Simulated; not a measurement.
Start from GaS in the beta-GaS type structure (space group P6_3/mmc, No. 194; a = 3.534 Å, c = 15.041 Å; layered, stacked along the Cartesian z axis).

Computed with PBEsol-D3(BJ) (PAW, no spin-orbit coupling).

Base values:

The lattice parameter a is 3.534 Å. The gap character comes out as indirect, Γ → M and the band gap is 1.29 eV.

It is then changed as follows: the layers are restacked (two layers a cell, second turned by 180° and shifted by (a₁+a₂)/3, start P6_3/mmc; shifts [u, v] are in units of the layer's in-plane vectors (at 120° in hexagonal layers), while a₁, a₂ are such vectors taken at 60°) and relaxed.

Starting cell:

```xyz
8
Lattice="-1.7672 -3.0609 0.0000 -1.7672 3.0609 0.0000 0.0000 0.0000 -15.0413" Properties=species:S:1:pos:R:3 pbc="T T T"
S     -1.7672    -1.0203     0.0000
Ga    -1.7672     1.0203   -13.9495
Ga    -1.7672     1.0203   -11.5302
S     -1.7672    -1.0203   -10.4384
S     -1.7672    -1.0203    -7.5207
Ga     0.0000     0.0000    -6.4289
Ga     0.0000     0.0000    -4.0095
S     -1.7672    -1.0203    -2.9177
```

### Question
Estimate the effect on the lattice parameter a, gap character and band gap.

### Answer
The lattice parameter a shrinks by 0.004 Å to 3.530 Å; the gap character (in this cell's own zone, which can be folded) becomes indirect, k = (0, 0.091, 0) in the run's primitive reciprocal basis → M (base: indirect, Γ → M); the band gap grows by 0.48 eV to 1.77 eV.

Whether these cells are dynamically stable was not tested.
